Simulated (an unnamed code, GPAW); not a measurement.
A GPAW input for a self-consistent single point of the (100) slab of Au (cut from a parent of space group no. 225; 4 atoms in the cell) (DFT PBE, plane waves, GPAW PAW datasets PBE (gpaw-data 1.0.1)):

```python
from ase import Atoms
from ase.units import GPa
from gpaw import GPAW, PW

atoms = Atoms(['Au', 'Au', 'Au', 'Au'],
              cell=[[2.969014, 0.000000, 0.000000],
                    [-2.969014, 2.969014, 0.000000],
                    [0.000000, 0.000000, 22.256900]],
              positions=[[0.000000, 0.000000, 10.085603],
                         [1.484507, 1.484507, 7.999998],
                         [0.000000, 0.000000, 14.256902],
                         [1.484507, 1.484507, 12.171297]],
              pbc=True)

calc = GPAW(mode=PW(550),
            xc='PBE',
            kpts={'size': (10, 10, 1), 'gamma': True},
            occupations={'name': 'methfessel-paxton', 'width': 0.136, 'order': 0},
            nbands=-8,
            symmetry={'symmorphic': False, 'tolerance': 0.0005},
            maxiter=100)

atoms.calc = calc

energy = atoms.get_potential_energy()
print('Energy (eV):', round(energy, 6))
forces = atoms.get_forces()
print('Forces (eV/Ang):')
print(forces.round(5))
stress = atoms.get_stress()
print('Stress (GPa, Voigt):', (stress / GPa).round(4))
```

Question: Give the unnamed-code input for the same structure, mesh, smearing and functional.

Answer: This is the input that was run; spellings and numerical settings could be chosen otherwise.

Unnamed-code input:
```yaml
# Au
crystal:
  lattice:
    - [2.969014, 0.000000, 0.000000]
    - [-2.969014, 2.969014, 0.000000]
    - [0.000000, 0.000000, 22.256900]
  atoms:
    - { symbol: Au, position_ang: [0.000000, 0.000000, 10.085603] }
    - { symbol: Au, position_ang: [1.484507, 1.484507, 7.999998] }
    - { symbol: Au, position_ang: [0.000000, 0.000000, 14.256902] }
    - { symbol: Au, position_ang: [1.484507, 1.484507, 12.171297] }
basis:
  ecutwfc: 420.0
kpoints:
  mp_grid: { grid: [10, 10, 1] }
hamiltonian:
  xc: pbe
  pseudopotentials: { kind: paw }
scf:
  occupations: { method: gaussian, width: 0.136 }
output:
  forces: true
  eigenvalues: true
  stress: true
```

Basis, cutoffs, solver keys and any potentials are the target program's own. This input uses DFT, PBE, plane waves, PAW files.

The starting cell comes from a database of computed structures (which also holds hypothetical and non-ambient phases and stackings), without a prior relaxation at this level. The slab is cut from that crystal, and its faces are unrelaxed. Its lattice was rescaled in the plane by a random factor within 2.5 % of one.
